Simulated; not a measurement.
Computed with PBE (plane waves to 420 eV, PAW).

Planar average of the electrostatic potential across the slab, in eV from the Fermi level, for N on the 1x1 (111) surface of fcc Au (the real clean face reconstructs), one in a 2x2 cell, started at the site 'hollow Au-Au-Au over Au at depth 4.8 Å':

(z (Å), V (eV)): (5.30, 5.24); (5.59, 5.24); (5.89, 5.24); (6.18, 5.24); (6.48, 5.23); (6.77, 5.22); (7.07, 5.20); (7.36, 5.14); (7.66, 5.01); (7.95, 4.71); (8.24, 4.01); (8.54, 2.36); (8.83, -2.15); (9.13, -9.67); (9.42, -14.80); (9.72, -15.89); (10.01, -13.05); (10.31, -6.52); (10.60, -0.31); (10.89, 1.04); (11.19, -1.69); (11.48, -8.72); (11.78, -14.47); (12.07, -16.30); (12.37, -14.26); (12.66, -8.35); (12.96, -1.48); (13.25, 0.84); (13.54, -1.17); (13.84, -7.74); (14.13, -13.83); (14.43, -16.15); (14.72, -14.61); (15.02, -9.18); (15.31, -2.16); (15.61, 0.96); (15.90, -0.10); (16.19, -5.54); (16.49, -12.35); (16.78, -15.90); (17.08, -15.51); (17.37, -11.56); (17.67, -5.60); (17.96, -0.91); (18.26, 1.91); (18.55, 4.16); (18.84, 5.20); (19.14, 5.54); (19.43, 5.67); (19.73, 5.73); (20.02, 5.75); (20.32, 5.75); (20.61, 5.76); (20.91, 5.76); (21.20, 5.76); (21.49, 5.76); (21.79, 5.76); (22.08, 5.76); (22.38, 5.76)

Set-up: 17 atoms, 7.2 Å thick at the start under the adsorbate (thin: gaps and levels are the slab's own); mesh 6x6x1; 0.1 eV smearing; dipole correction on; 8 atoms held, the rest relaxed; symmetry of the start imposed; spin-polarised, no spin-orbit, no U, no dispersion correction. The starting moment vanished. At the end it is bonded to 3 Au. In PBE it is, or lies within 0.03 eV of, the lowest of the starts that converged.

**Question.** The surface cell has an area of 29.93 Å². What dipole along the normal does the step between the two vacuum levels imply?

**Answer.** the top vacuum level lies 0.52 eV above the bottom one; p = −ε₀ A ΔV (ε₀ = 0.005526 e/(V·Å)) gives -0.09 e·Å a cell.
